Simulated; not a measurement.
Start from InSb in the zinc blende structure (space group F-43m, No. 216; a = 6.635 Å).

Perturbation: every lattice vector is stretched by 3.14 %; the atoms relax in the strained cell.

Levels (PAW, earlier PAW set): PBE (420 eV, no spin-orbit coupling); r2SCAN (500 eV, without spin-orbit coupling).

The geometry is relaxed with PBE.

- PBE pressure: -2.7 GPa

Problem. Predict the pressure from r2SCAN.

Solution. The pressure decreases by 1.4 GPa to -4.1 GPa.

Single points use the geometry relaxed with PBE. Their cutoffs differ, which shifts pressures a little. Stability against distortions was not tested. The final runs are not spin-polarised.
